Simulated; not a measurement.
diamond-type Si, (001) cell, strained to Si -3.0% (held in plane at the lattice of Si strained by -3 %): strain -2.97 and -2.97 % in plane, +2.17 % along the normal after relaxing.

```
CELL_PARAMETERS angstrom
      3.75297     0.00000     0.00000
      0.00000     3.75297     0.00000
      0.00000     0.00000     5.58913
ATOMIC_POSITIONS crystal
  Si 0.00000 0.00000 0.00000
  Si 0.50000 0.00000 0.25000
  Si 0.50000 0.50000 0.50000
  Si 0.00000 0.50000 0.75000
```

Values marked by level come from PBE (plane waves to 420 eV, PAW); r2SCAN (plane waves to 500 eV, PAW); PBE with spin-orbit coupling (plane waves to 420 eV, PAW); HSE06 (plane waves to 420 eV, PAW); HSE06 with spin-orbit coupling (plane waves to 420 eV, PAW). Geometries and values that name no level are of the first. Values not marked SOC have no spin–orbit coupling; PBE gaps are too small against experiment. Its k-point mesh 8×8×6, Fermi–Dirac width 0.01 eV. HSE06 ran on meshes of its own (5×5×4, 5×5×3); its edges and gaps are taken over the mesh and over extra points off it, mostly where PBE has its edges.

All levels ran on one geometry.

```json
[
 {"level": "PBE", "mesh": "8×8×6", "gap (eV)": "0.26", "valence edge over the mean potential (eV)": "5.16", "conduction edge (eV)": "5.42"},
 {"level": "r2SCAN", "mesh": "8×8×6", "gap (eV)": "0.43", "valence edge over the mean potential (eV)": "5.10", "conduction edge (eV)": "5.53"},
 {"level": "HSE06", "mesh": "5×5×4", "gap (eV)": "(withheld)", "valence edge over the mean potential (eV)": "(withheld)", "conduction edge (eV)": "(withheld)"},
 {"level": "PBE+SOC", "mesh": "8×8×6", "gap (eV)": "0.24", "valence edge over the mean potential (eV)": "5.18", "conduction edge (eV)": "5.42"},
 {"level": "HSE06+SOC", "mesh": "5×5×3", "gap (eV)": "(withheld)", "valence edge over the mean potential (eV)": "(withheld)", "conduction edge (eV)": "(withheld)"}
]
```

Q: What belongs in the gaps?

A: 
- HSE06, gap (eV): 0.81
- HSE06, valence edge over the mean potential (eV): 4.82
- HSE06, conduction edge (eV): 5.63
- HSE06+SOC, gap (eV): 0.79
- HSE06+SOC, valence edge over the mean potential (eV): 4.83
- HSE06+SOC, conduction edge (eV): 5.63
